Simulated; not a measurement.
Start of a relaxation of (BeTe)6/(ZnSe)6 zinc blende (001) superlattice on Ge:

```yaml
crystal:
  lattice:
    - [4.07765, 0.00000, 0.00000]
    - [0.00000, 4.07765, 0.00000]
    - [0.00000, 0.00000, 33.89289]
  atoms:
    - { symbol: Be, position: [0.00000, 0.00000, 0.00000] }
    - { symbol: Te, position: [0.50000, 0.00000, 0.04117] }
    - { symbol: Be, position: [0.50000, 0.50000, 0.08233] }
    - { symbol: Te, position: [0.00000, 0.50000, 0.12350] }
    - { symbol: Be, position: [0.00000, 0.00000, 0.16466] }
    - { symbol: Te, position: [0.50000, 0.00000, 0.20583] }
    - { symbol: Be, position: [0.50000, 0.50000, 0.24700] }
    - { symbol: Te, position: [0.00000, 0.50000, 0.28816] }
    - { symbol: Be, position: [0.00000, 0.00000, 0.32933] }
    - { symbol: Te, position: [0.50000, 0.00000, 0.37049] }
    - { symbol: Be, position: [0.50000, 0.50000, 0.41166] }
    - { symbol: Te, position: [0.00000, 0.50000, 0.45283] }
    - { symbol: Zn, position: [0.00000, 0.00000, 0.49449] }
    - { symbol: Se, position: [0.50000, 0.00000, 0.53666] }
    - { symbol: Zn, position: [0.50000, 0.50000, 0.57883] }
    - { symbol: Se, position: [0.00000, 0.50000, 0.62099] }
    - { symbol: Zn, position: [0.00000, 0.00000, 0.66316] }
    - { symbol: Se, position: [0.50000, 0.00000, 0.70533] }
    - { symbol: Zn, position: [0.50000, 0.50000, 0.74750] }
    - { symbol: Se, position: [0.00000, 0.50000, 0.78966] }
    - { symbol: Zn, position: [0.00000, 0.00000, 0.83183] }
    - { symbol: Se, position: [0.50000, 0.00000, 0.87400] }
    - { symbol: Zn, position: [0.50000, 0.50000, 0.91617] }
    - { symbol: Se, position: [0.00000, 0.50000, 0.95833] }
```

Level of theory: PBE (plane waves to 420 eV, PAW). No spin–orbit coupling. Its k-point mesh 6×6×1, Fermi–Dirac width 0.01 eV.

Held fixed: cell quantities a, b, angles; free forces relaxed under 0.02 eV/Å.

Problem. What does it relax into, and how much energy is released?

Solution. The energy falls by 0.300 eV, and the end has space group Pmm2, which the start had and the run cannot lower.

```yaml
crystal:
  lattice:
    - [4.07765, 0.00000, 0.00000]
    - [0.00000, 4.07765, 0.00000]
    - [0.00000, 0.00000, 33.83577]
  atoms:
    - { symbol: Be, position: [0.00000, 0.00000, 0.99613] }
    - { symbol: Te, position: [0.50000, 0.00000, 0.03733] }
    - { symbol: Be, position: [0.50000, 0.50000, 0.07847] }
    - { symbol: Te, position: [0.00000, 0.50000, 0.11973] }
    - { symbol: Be, position: [0.00000, 0.00000, 0.16097] }
    - { symbol: Te, position: [0.50000, 0.00000, 0.20220] }
    - { symbol: Be, position: [0.50000, 0.50000, 0.24345] }
    - { symbol: Te, position: [0.00000, 0.50000, 0.28469] }
    - { symbol: Be, position: [0.00000, 0.00000, 0.32594] }
    - { symbol: Te, position: [0.50000, 0.00000, 0.36719] }
    - { symbol: Be, position: [0.50000, 0.50000, 0.40859] }
    - { symbol: Te, position: [0.00000, 0.50000, 0.44924] }
    - { symbol: Zn, position: [0.00000, 0.00000, 0.49839] }
    - { symbol: Se, position: [0.50000, 0.00000, 0.54055] }
    - { symbol: Zn, position: [0.50000, 0.50000, 0.58275] }
    - { symbol: Se, position: [0.00000, 0.50000, 0.62480] }
    - { symbol: Zn, position: [0.00000, 0.00000, 0.66689] }
    - { symbol: Se, position: [0.50000, 0.00000, 0.70896] }
    - { symbol: Zn, position: [0.50000, 0.50000, 0.75103] }
    - { symbol: Se, position: [0.00000, 0.50000, 0.79310] }
    - { symbol: Zn, position: [0.00000, 0.00000, 0.83516] }
    - { symbol: Se, position: [0.50000, 0.00000, 0.87724] }
    - { symbol: Zn, position: [0.50000, 0.50000, 0.91927] }
    - { symbol: Se, position: [0.00000, 0.50000, 0.96183] }
```
